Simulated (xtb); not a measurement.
xtb 6.7.1, GFN1-xTB: Ni(OH)(hfac)(tmeda), charge 0, multiplicity 3, 41 atoms. The geometry is a generated start, not checked to be a minimum at this level.

- run flags = --grad
- method = GFN1-xTB
- --acc = 1 (default)
- --etemp (K) = 300 (default)
- basis functions = 134
- valence electrons = 142

Charge 0 and multiplicity 3 are set for this test and not shown to be the ground state. GFN-xTB has no spin term: --uhf 2 sets the occupations alone.

One run each on 1 thread. Values of broydamp tried: 0.02, 0.05, 0.1, 0.2, 0.4 (default), 0.6, 0.8, 1.

Problem. Which value of broydamp needs the fewest SCC iterations, and what happens away from it?

Solution. Fewest SCC iterations, within one of each other: 0.2 with 15, 0.4 (default) with 16. The count rises to 35 at 0.02. All converge to one solution.

```csv
broydamp,SCC iterations,end
0.02,35,same solution
0.05,25,same solution
0.1,21,same solution
0.2,15,same solution
0.4 (default),16,same solution
0.6,17,same solution
0.8,23,same solution
1,27,same solution
```
